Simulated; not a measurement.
**(GaAs)4/(InP)5 zinc blende (111) superlattice on GaAs**

A (111) superlattice of 4 double layers of GaAs and 5 of InP (both in the zinc blende type), in-plane lattice that of GaAs; the cell holds Ga4As4In5P5.

Levels used, each named beside its values: PBE (plane waves to 420 eV, PAW); r2SCAN (plane waves to 500 eV, PAW). Geometries and values that name no level are of the first. No spin–orbit coupling; PBE gaps are too small against experiment. Its k-point mesh 9×9×1, Fermi–Dirac width 0.01 eV.

The period comes out as 30.88 Å, the in-plane lattice vector comes out as 4.063 Å and the strain of bulk InP held on this lattice, in plane and along the normal comes out as -3.59 %, then +2.09 %. The PBE gap of the superlattice over the mesh and listed points off it is under 0.05 eV and the slope of the mean potential energy in GaAs is -0.4 MV/cm × e. The slope of the mean potential energy in InP is +0.5 MV/cm × e. PBE closes the gap on this mesh, so charge can pass between the layers, and both slopes may depend on the mesh and the functional. The r2SCAN gap of the superlattice over the mesh and listed points off it is 0.32 eV.

```xyz
18
Lattice="4.0631 0.0000 0.0000 -2.0315 3.5187 0.0000 0.0000 0.0000 30.8795" Properties=species:S:1:pos:R:3 pbc="T T T"
Ga     0.0000     0.0000    -0.0911
As     0.0000     0.0000     2.4005
Ga     0.0000     2.3458     3.2278
As     0.0000     2.3458     5.7168
Ga     2.0315     1.1729     6.5457
As     2.0315     1.1729     9.0362
Ga     0.0000     0.0000     9.8638
As     0.0000     0.0000    12.3393
In     0.0000     2.3458    13.4200
P      0.0000     2.3458    15.9795
In     2.0315     1.1729    16.9298
P      2.0315     1.1729    19.4959
In     0.0000     0.0000    20.4448
P      0.0000     0.0000    23.0110
In     0.0000     2.3458    23.9589
P      0.0000     2.3458    26.5255
In     2.0315     1.1729    27.4747
P      2.0315     1.1729    30.0555
```
